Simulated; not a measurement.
Cell of (KF)6/(AgCl)6 rock salt (001) superlattice on AgCl, relaxed at this level with a, b, angles of the cell held:

```yaml
crystal:
  lattice:
    - [3.96817, 0.00000, 0.00000]
    - [0.00000, 3.96817, 0.00000]
    - [0.00000, 0.00000, 33.21079]
  atoms:
    - { symbol: K, position: [0.00000, 0.00000, 0.00248] }
    - { symbol: F, position: [0.50000, 0.50000, 0.00049] }
    - { symbol: K, position: [0.50000, 0.50000, 0.08151] }
    - { symbol: F, position: [0.00000, 0.00000, 0.08209] }
    - { symbol: K, position: [0.00000, 0.00000, 0.16210] }
    - { symbol: F, position: [0.50000, 0.50000, 0.16189] }
    - { symbol: K, position: [0.50000, 0.50000, 0.24221] }
    - { symbol: F, position: [0.00000, 0.00000, 0.24242] }
    - { symbol: K, position: [0.00000, 0.00000, 0.32280] }
    - { symbol: F, position: [0.50000, 0.50000, 0.32223] }
    - { symbol: K, position: [0.50000, 0.50000, 0.40184] }
    - { symbol: F, position: [0.00000, 0.00000, 0.40383] }
    - { symbol: Ag, position: [0.00000, 0.00000, 0.48801] }
    - { symbol: Cl, position: [0.50000, 0.50000, 0.49272] }
    - { symbol: Ag, position: [0.50000, 0.50000, 0.57678] }
    - { symbol: Cl, position: [0.00000, 0.00000, 0.57482] }
    - { symbol: Ag, position: [0.00000, 0.00000, 0.65923] }
    - { symbol: Cl, position: [0.50000, 0.50000, 0.66038] }
    - { symbol: Ag, position: [0.50000, 0.50000, 0.74509] }
    - { symbol: Cl, position: [0.00000, 0.00000, 0.74393] }
    - { symbol: Ag, position: [0.00000, 0.00000, 0.82754] }
    - { symbol: Cl, position: [0.50000, 0.50000, 0.82949] }
    - { symbol: Ag, position: [0.50000, 0.50000, 0.91630] }
    - { symbol: Cl, position: [0.00000, 0.00000, 0.91159] }
```

These are PBE (plane waves to 420 eV, PAW) values and carry that method's errors. Spin–orbit coupling is left out. Its k-point mesh 6×6×1, Fermi–Dirac width 0.01 eV.

Task: Give the plane-averaged electrostatic potential energy of an electron along the normal (the smooth PAW potential), about its mean over the cell.

Result: (z (Å), V (eV)): (0.000, -5.02); (0.443, -2.23); (0.738, 1.86); (1.181, 4.06); (1.476, 4.17); (1.919, 2.84); (2.214, -0.76); (2.657, -5.29); (2.952, -4.24); (3.395, 1.91); (3.690, 3.87); (4.133, 4.32); (4.428, 3.79); (4.871, -0.57); (5.166, -4.40); (5.609, -4.27); (5.904, -0.36); (6.347, 3.78); (6.642, 4.28); (7.085, 3.77); (7.380, 1.73); (7.823, -4.31); (8.118, -5.21); (8.561, -0.50); (8.856, 3.09); (9.299, 4.32); (9.594, 4.20); (10.037, 1.86); (10.332, -2.54); (10.775, -5.28); (11.218, -0.70); (11.513, 2.87); (11.956, 4.17); (12.251, 4.05); (12.694, 1.81); (12.989, -2.29); (13.432, -5.01); (13.727, -2.60); (14.170, 3.62); (14.465, 4.83); (14.908, 4.95); (15.203, 4.02); (15.646, -1.00); (15.941, -5.82); (16.384, -8.24); (16.679, -5.36); (17.122, 2.37); (17.417, 4.93); (17.860, 5.38); (18.155, 4.00); (18.598, -2.89); (18.893, -7.13); (19.336, -7.20); (19.631, -3.07); (20.074, 3.63); (20.369, 5.14); (20.812, 4.66); (21.107, 1.94); (21.550, -5.52); (21.845, -8.18); (22.288, -5.40); (22.731, 2.22); (23.026, 4.84); (23.469, 5.29); (23.764, 3.87); (24.207, -3.03); (24.502, -7.24); (24.945, -7.23); (25.240, -3.05); (25.683, 3.69); (25.978, 5.15); (26.421, 4.63); (26.716, 1.87); (27.159, -5.52); (27.454, -8.12); (27.897, -5.27); (28.192, -0.09); (28.635, 4.94); (28.930, 5.52); (29.373, 4.01); (29.668, -0.20); (30.111, -7.25); (30.406, -8.31); (30.849, -3.46); (31.144, 1.26); (31.587, 4.66); (31.882, 5.07); (32.325, 4.39); (32.620, 1.90); (33.063, -4.27)
